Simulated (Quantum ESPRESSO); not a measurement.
Quantum ESPRESSO is run on Ag3P2O8 (R3, 13 atoms in the cell), and the run fails. The aim is a self-consistent single point with DFT, LDA (PZ), plane waves, PSlibrary ultrasoft (LDA) pseudopotentials.

Cell that was meant: a = 5.7717 Å, b = 5.7717 Å, c = 5.7717 Å, α = 83.24°, β = 83.24°, γ = 83.24°.

Part of the input:

```fortran
/
&electrons
   conv_thr = 1.0d-10
   electron_maxstep = 3
/
ATOMIC_SPECIES
Ag   107.8682  Ag.pz-n-rrkjus_psl.1.0.0.UPF
```

Log, with long lists cut:

```
     Self-consistent Calculation

     iteration #  1     ecut=    55.00 Ry     beta= 0.70

     total energy              =    -537.69050832 Ry
     estimated scf accuracy    <       3.53011534 Ry

     iteration #  2     ecut=    55.00 Ry     beta= 0.70

     total energy              =    -538.62721853 Ry
     estimated scf accuracy    <       7.77722017 Ry

     iteration #  3     ecut=    55.00 Ry     beta= 0.70

     total energy              =    -539.63141460 Ry
     estimated scf accuracy    <       1.06781808 Ry
     End of self-consistent calculation

     convergence NOT achieved after   3 iterations: stopping

   JOB DONE.
```

### Question
Find the mistake and give the fix.

### Answer
The fault is an iteration limit that is too low. The loop is cut before its threshold is met, so whatever is printed at the end is not self-consistent. To fix it, raise the limit, or leave it to the default. The run ended unconverged after 3 iterations.

An input that runs soundly differs in these lines (not the only fix; some lines may just follow from the change or write a value another way):
```diff
-   electron_maxstep = 3
```

With that input, the run converged in 23 iterations: free energy E − TS -7346.7252 eV; Fermi level (on the code's own zero) 4.07 eV; pressure -2.74 GPa; largest force (vector length) 0.583 eV/Å (DFT, LDA (PZ), plane waves, PSlibrary ultrasoft (LDA) pseudopotentials).

On the sound input: the starting cell comes from a database of computed structures (which also holds hypothetical and non-ambient phases and stackings), without a prior relaxation at this level. The run is not spin-polarised, though the cell holds an odd number of electrons (91); a magnetic state, not tried here, may lie lower.
